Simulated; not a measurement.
Alloy series in SnO2

Consider SnO$_{2}$ in the rutile structure (space group P4_2/mnm, No. 136; a = 4.759 Å, c = 3.200 Å).

The other end (x = 1) is PbO2 in the rutile structure (space group P4_2/mnm, No. 136): 14.11 Å³/atom, gap zero.

Pb replaces a fraction x of Sn; each row is one arrangement (x, atoms in the cell, starting space group or random), fully relaxed.

The values are results of r2SCAN, no spin-orbit coupling, earlier PAW set, not measurements.

Notes on the quantities. deviation of the volume from the linear: Vegard-type) interpolation; mixing energy: to 0.01 eV only: unlike meshes or grids.

```tsv
variant	deviation of the volume from the linear	mixing energy	shortest interatomic distance
base	–	–	205.9 pm
x(Pb) = 0.25, 12 atoms, Immm	-0.3 %	+0.01 eV/atom	205.5 pm
x(Pb) = 0.5, 6 atoms, Cmmm	-0.3 %	+0.02 eV/atom	205.3 pm
x(Pb) = 0.5, 12 atoms, I4_1md	-0.5 %	+0.01 eV/atom	206.0 pm
x(Pb) = 0.5, 12 atoms, P2_1/c	-0.5 %	+0.01 eV/atom	205.2 pm
x(Pb) = 0.75, 12 atoms, Immm	-0.3 %	+0.01 eV/atom	207.6 pm
x(Pb) = 0.75, 12 atoms, Pmmm	…	+0.02 eV/atom	…
x(Pb) = 0.75, 12 atoms, C2/m	-0.4 %	+0.01 eV/atom	207.5 pm
```

Question: What belongs in the blanks?

Answer: 
- x(Pb) = 0.75, 12 atoms, Pmmm, deviation of the volume from the linear: -0.2 %
- x(Pb) = 0.75, 12 atoms, Pmmm, shortest interatomic distance: 207.9 pm

These are small ordered cells, not random alloys; other orderings at the same x differ. Spin-orbit coupling, missing from the scalar runs, can matter with Pb. No phonon test of stability was made. All final runs are without spin polarisation. Gaps under 0.05 eV, about the width of the smearing, are given as zero. A zero or small gap of PbO2, SnPbO4 and SnPb3O8 can be the functional's error rather than a property of the material.
